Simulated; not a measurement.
We look at the energy of one form of HfO2 over another. The value is E(A) − E(B), in meV per atom.

A: HfO2 (fluorite, Fm-3m), 3 atoms in the cell, k-point mesh 12×12×12 on the run's own vectors.
```yaml
crystal:
  lattice:
    - [0.00000, 2.54877, 2.54877]
    - [2.54877, 0.00000, 2.54877]
    - [2.54877, 2.54877, 0.00000]
  atoms:
    - { symbol: Hf, position: [0.00000, 0.00000, 0.00000] }
    - { symbol: O, position: [0.75000, 0.75000, 0.75000] }
    - { symbol: O, position: [0.25000, 0.25000, 0.25000] }
```

B: HfO2 (P4₂/nmc), 6 atoms in the cell, k-point mesh 10×10×8 on the run's own vectors.
```
CELL_PARAMETERS angstrom
      3.60432     0.00000     0.00000
      0.00000     3.60432     0.00000
      0.00000     0.00000     5.26356
ATOMIC_POSITIONS crystal
  Hf 0.50000 0.50000 0.50000
  Hf 0.00000 0.00000 0.00000
  O  0.00000 0.50000 0.69329
  O  0.00000 0.50000 0.19329
  O  0.50000 0.00000 0.80671
  O  0.50000 0.00000 0.30671
```

Computed with an electronic-structure code (plane waves, PAW), the program's default PAW set, cutoff 420 eV, 500 eV for r2SCAN. The structures are at rest with PBE; other levels are single points on them. HSE06 runs on coarser k-point meshes, mended by the PBE difference between the two meshes. Neutral cells; Fermi-Dirac smearing of at most 0.05 eV in the solids, energies taken to zero width. The lattices are those relaxed with PBE, so at other levels the solids can be strained, which adds to the spread. A dispersion term (D3(BJ), or D4 for r2SCAN) was computed beside these levels and is taken off wherever the name lacks it. Static lattices, no vibrational contributions. No structure search was made; lower ones may exist. The runs are scalar-relativistic, without spin-orbit coupling.

Task: Estimate the value that HSE06 returns for this input.

Result: 25 meV/atom for A less B, so HfO2 (P4₂/nmc) (B) lies lower.

Task: What do the other levels give, and how wide is the spread?

Result: 
```tsv
Method	value (meV/atom)	less HSE06
r2SCAN	33	8
```

The levels span 8 meV/atom, from HSE06 (25) to r2SCAN (33).

The program is a first-principles code.
